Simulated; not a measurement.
MgTe in the zinc blende type, held in plane at the (001) lattices named and relaxed along the normal at PBE; compressive side. Left out are strains over 5 %, unequal in-plane strains and gaps under 0.1 eV.

Levels used, each named beside its values: PBE (plane waves to 420 eV, PAW); HSE06 (plane waves to 420 eV, PAW). Geometries and values that name no level are of the first. No spin–orbit coupling; with elements this heavy it can move edges by tenths of an eV. HSE06 ran on meshes of its own (5×5×3); its edges and gaps are taken over the mesh and over extra points off it, mostly where PBE has its edges.

```csv
in-plane lattice of,in-plane strain (%),HSE06 gap (eV)
CdSe,-4.810,3.16
GaSb,-4.420,3.17
MgTe -2 %,-2.000,3.19
CdTe -3 %,-1.390,3.19
MgTe -1 %,-1.000,3.18
```

Q: Does y = a + b x describe these rows, with x the second column and y the third?

A: The values span 0.03 only, too little against rounding and scatter for a fit to tell much.
